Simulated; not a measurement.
**Response to strain in SrCl2**

The reference is SrCl$_{2}$ in the fluorite structure (space group Fm-3m, No. 225; a = 7.041 Å). Axes: x, y, z lie along the cube axes.

Strains are applied to the cell and any free atomic positions relax.

Method: PBE, PAW, cutoff 420 eV, no SOC.

Notes on the quantities. energy relative to the base: free energy F.

```tsv
case	gap character	band gap	electron mass	energy relative to the base
base	–	5.24 eV	0.38 mₑ (at Γ)	0 meV/atom
uniaxial strain ε_zz = −3.00 %	indirect, M → Γ	5.20 eV	0.45 mₑ along z, 0.36 mₑ across (at Γ)	+5.8 meV/atom
uniaxial strain ε_zz = −2.50 %	indirect, M → Γ	5.21 eV	0.44 mₑ along z, 0.37 mₑ across (at Γ)	+4.0 meV/atom
uniaxial strain ε_zz = −2.00 %	indirect, M → Γ	5.22 eV	0.43 mₑ along z, 0.37 mₑ across (at Γ)	+2.5 meV/atom
uniaxial strain ε_zz = −1.00 %	indirect, M → Γ	5.23 eV	0.40 mₑ along z, 0.38 mₑ across (at Γ)	+0.6 meV/atom
uniaxial strain ε_zz = −0.50 %	indirect, M → Γ	5.24 eV	0.38 mₑ (at Γ)	+0.2 meV/atom
uniaxial strain ε_zz = +0.50 %	indirect, X → Γ	5.21 eV	0.39 mₑ (at Γ)	+0.1 meV/atom
uniaxial strain ε_zz = +2.00 %	indirect, X → Γ	5.11 eV	0.36 mₑ along z, 0.41 mₑ across (at Γ)	+2.3 meV/atom
uniaxial strain ε_zz = +2.50 %	indirect, X → Γ	5.08 eV	0.35 mₑ along z, 0.41 mₑ across (at Γ)	+3.6 meV/atom
uniaxial strain ε_zz = +3.00 %	indirect, X → Γ	5.04 eV	0.35 mₑ along z, 0.42 mₑ across (at Γ)	+5.2 meV/atom
```

Masses are band curvatures over ±0.01 Å⁻¹ around the edge. Whether these cells are dynamically stable was not tested. Labels are those of the standard path for the cell's own space group.
